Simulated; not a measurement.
Functionals compared on a constructed model of the (111) surface of fcc Rh, a pseudomorphic layer of W in the host's stacking (bottom of the slab: a bare face, its two planes held), in the program (plane waves, PAW). The structure was relaxed with PBE; the other rows are single points on it. Cutoff 420 eV.

Slab: 7 atoms, 13.8 Å thick at the start with caps and adatoms (thin: gaps and levels are the slab's own); k 16x16x1, smearing 0.1 eV, dipole-corrected; 2 atoms held, the rest relaxed; start symmetry kept, larger cells not searched; no spin, no spin-orbit, no U. In PBE it lies 0.05 eV a 1x1 cell over the lowest computed structure of the same composition (a pseudomorphic layer of W in the other hollow). These notes are the PBE run's.

```json
[
 {"functional": "PBE", "work function of the top face (eV)": "5.46", "rough cost of the single point": "–"},
 {"functional": "RPBE", "work function of the top face (eV)": "___", "rough cost of the single point": "around 25 core-seconds (rough)"}
]
```

**Question.** Fill in the missing entries.

**Answer.** 
- RPBE, work function of the top face (eV): 5.33

The program is an electronic-structure code.
